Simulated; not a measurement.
Base system: GaSe in the beta-GaS type structure (space group P6_3/mmc, No. 194; layered, stacked along the Cartesian z axis).

```xyz
8
Lattice="3.7530 0.0000 0.0000 -1.8765 3.2502 0.0000 0.0000 0.0000 16.1176" Properties=species:S:1:pos:R:3 pbc="T T T"
Ga     0.0000     2.1668     2.8135
Ga     1.8765     1.0834    10.8723
Ga     1.8765     1.0834    13.3042
Ga     0.0000     2.1668     5.2453
Se     0.0000     2.1668     9.7135
Se     1.8765     1.0834     1.6547
Se     1.8765     1.0834     6.4041
Se     0.0000     2.1668    14.4630
```

Method: r2SCAN+rVV10, PAW, 500 eV (scalar-relativistic without spin-orbit coupling), earlier PAW set.

Before the change:

| Property | Value |
|---|---|
| Density | 5.02 g/cm³ |
| Gap character | direct at Γ |

The change: a hydrostatic pressure of 15 GPa.

Task: How does this affect the density and gap character?

Result: The density increases by 1.27 g/cm³ to 6.29 g/cm³; the gap character goes from direct at Γ to indirect, Γ → K.

Load acts through the strain it causes; cell and atoms are relaxed under it. No phonon test of stability was made. Competing high-pressure phases were not computed.
